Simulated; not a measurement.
Take BAs in the zinc blende structure (space group F-43m, No. 216; a = 4.809 Å) as the base. Axes: x, y, z lie along the cube axes.

All numbers come from plane-wave PAW DFT at the PBE level (unnamed code 420 eV), scalar-relativistic without spin-orbit coupling.

Base values:

The valence-band top at Γ is 0.00, 0.00, 0.00 eV and the band gap is 1.21 eV.

Perturbation: compressive biaxial strain of 0.83 % in the plane normal to [111], as in epitaxy on a mismatched substrate; the out-of-plane cell vector and the atoms relax.

Q: How does this affect the valence-band top at Γ?

A: The valence-band top at Γ (three highest levels, from the VBM) becomes 0.00, 0.00, -0.08 eV (base: 0.00, 0.00, 0.00 eV).

Q: Estimate the effect on the energy relative to the base.

A: The energy rises by 2.2 meV/atom.

Q: Predict the new out-of-plane strain.

A: The out-of-plane strain is +0.18 %.

Q: Predict the new band gap.

A: The band gap falls by 0.05 eV to 1.16 eV.

Q: What happens to the in-plane stress?

A: The mean in-plane stress (compression positive) is +3.0 GPa.

Gaps are Kohn–Sham eigenvalue differences; semilocal functionals usually give less than the measured gap. Stability against distortions was not tested.
